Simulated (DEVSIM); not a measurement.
Device: TiN/La2O3/SiO2/p-Si capacitor, at 350 K.

Layer 1 from the left is La2O3, thickness (nm) 14.0. Layer 2 from the left is SiO2, thickness (nm) 1.50. Layer 3 from the left is Si, thickness (nm) 1500, Na (cm⁻³) 1.5e17.

Metal gate on the left, work function 4.7 eV. Fixed charge at the semiconductor interface 0 cm⁻² (in units of +e); no interface traps.

This is a model device: material constants are rounded textbook-type values typed into the input, and sizes, dopings and lifetimes were drawn at random. Values at 300 K; Nc and Nv go as T^1.5, mobilities as T to minus their exponent, the gap by Varshni's rule with the affinity fixed.

La2O3: gap (eV) 5.8, affinity (eV) 1.8, permittivity 27. SiO2: gap (eV) 9, affinity (eV) 0.9, permittivity 3.9. Si: gap (eV) 1.124, affinity (eV) 4.05, permittivity 11.7, Nc (cm⁻³) 2.86e19, Nv (cm⁻³) 3.1e19, Varshni α (eV/K) 0.000473, Varshni β (K) 636.

Simulated with DEVSIM: 1D Poisson equation in equilibrium, Boltzmann statistics, complete ionisation; no quantum confinement or tunnelling. Metal contacts follow the ideal Schottky-Mott rule: no Fermi-level pinning, no interface dipoles.

Task: What does the simulation give for the minimum of the low-frequency capacitance, the threshold voltage (band bending 2φF)?

Result: minimum of the low-frequency capacitance 0.127 μF/cm²; threshold voltage (band bending 2φF) 0.69 V.
